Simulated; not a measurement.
Start of a relaxation of (MgO)2/(ZnO)6 wurtzite (11-20) superlattice on GaN (MgO held in this type, which need not be the stable form):

```xyz
32
Lattice="5.5739 0.0000 0.0000 0.0000 5.2437 0.0000 0.0000 0.0000 13.2957" Properties=species:S:1:pos:R:3 pbc="T T T"
Mg     0.0000     0.0000     0.0000
O      0.0000     1.9716     0.0000
Mg     3.7159     2.6219     0.0000
O      3.7159     4.5935     0.0000
Mg     2.7870     0.0000     1.6562
O      2.7870     1.9716     1.6562
Mg     0.9290     2.6219     1.6562
O      0.9290     4.5935     1.6562
Zn     0.0000     0.0000     3.3163
O      0.0000     1.9716     3.3163
Zn     3.7159     2.6219     3.3163
O      3.7159     4.5935     3.3163
Zn     2.7870     0.0000     4.9801
O      2.7870     1.9716     4.9801
Zn     0.9290     2.6219     4.9801
O      0.9290     4.5935     4.9801
Zn     0.0000     0.0000     6.6440
O      0.0000     1.9716     6.6440
Zn     3.7159     2.6219     6.6440
O      3.7159     4.5935     6.6440
Zn     2.7870     0.0000     8.3079
O      2.7870     1.9716     8.3079
Zn     0.9290     2.6219     8.3079
O      0.9290     4.5935     8.3079
Zn     0.0000     0.0000     9.9718
O      0.0000     1.9716     9.9718
Zn     3.7159     2.6219     9.9718
O      3.7159     4.5935     9.9718
Zn     2.7870     0.0000    11.6356
O      2.7870     1.9716    11.6356
Zn     0.9290     2.6219    11.6356
O      0.9290     4.5935    11.6356
```

Computed with PBE (plane waves to 420 eV, PAW). No spin–orbit coupling. Its k-point mesh 4×5×2, Fermi–Dirac width 0.01 eV.

Held fixed: cell quantities a, b, angles; free forces relaxed under 0.02 eV/Å.

What does it relax into, and how much energy is released?

The energy falls by 0.107 eV, and the end has space group Pca2_1, which the start had and the run cannot lower.

```xyz
32
Lattice="5.5739 0.0000 0.0000 0.0000 5.2437 0.0000 0.0000 0.0000 13.3044" Properties=species:S:1:pos:R:3 pbc="T T T"
Mg     0.0054     0.0084    -0.0114
O      0.0103     1.9995     0.0204
Mg     3.7105     2.6302    -0.0114
O      3.7056     4.6214     0.0204
Mg     2.7923     0.0084     1.6687
O      2.7972     1.9995     1.6369
Mg     0.9236     2.6302     1.6687
O      0.9187     4.6214     1.6369
Zn     0.0153    -0.0163     3.3134
O      0.0216     1.9899     3.3099
Zn     3.7006     2.6055     3.3134
O      3.6943     4.6117     3.3099
Zn     2.8081    -0.0251     4.9843
O      2.8042     1.9781     4.9796
Zn     0.9079     2.5968     4.9843
O      0.9117     4.6000     4.9796
Zn     0.0152    -0.0234     6.6460
O      0.0182     1.9755     6.6506
Zn     3.7008     2.5985     6.6460
O      3.6978     4.5973     6.6506
Zn     2.8021    -0.0234     8.3157
O      2.8051     1.9755     8.3111
Zn     0.9138     2.5985     8.3157
O      0.9108     4.5973     8.3111
Zn     0.0211    -0.0251     9.9774
O      0.0173     1.9781     9.9822
Zn     3.6948     2.5968     9.9774
O      3.6986     4.6000     9.9822
Zn     2.8023    -0.0163    11.6483
O      2.8086     1.9899    11.6518
Zn     0.9137     2.6055    11.6483
O      0.9073     4.6117    11.6518
```
